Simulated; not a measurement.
## Response to strain in C

The reference is C in the diamond structure (space group Fd-3m, No. 227).

```xyz
2
Lattice="0.0000 1.7659 1.7659 1.7659 0.0000 1.7659 1.7659 1.7659 0.0000" Properties=species:S:1:pos:R:3 pbc="T T T"
C      0.0000     0.0000     0.0000
C      0.8829     0.8829     0.8829
```

Cartesian axes are those of the cell as printed.

Strains are applied to the cell and any free atomic positions relax; under biaxial strain the out-of-plane vector relaxes too.

Level of theory: Kohn–Sham DFT with the LDA functional, run with PAW and 420 eV plane waves, no spin-orbit coupling.

Candidates:
(a) biaxial strain −1.00 %, plane normal [001], relaxed out of plane
(b) biaxial strain −1.50 %, plane normal [001], relaxed out of plane
(c) biaxial strain +2.00 %, plane normal [001], relaxed out of plane
(d) biaxial strain +0.50 %, plane normal [001], relaxed out of plane

Notes on the quantities. in-plane stress: mean in-plane stress (compression positive).

Problem. Order them by in-plane stress, lowest first.

Solution. (c) biaxial strain +2.00 %, plane normal [001], relaxed out of plane (-22.6 GPa), (d) biaxial strain +0.50 %, plane normal [001], relaxed out of plane (-6.0 GPa), (a) biaxial strain −1.00 %, plane normal [001], relaxed out of plane (+12.6 GPa), (b) biaxial strain −1.50 %, plane normal [001], relaxed out of plane (+19.2 GPa)

Stability against distortions was not tested.
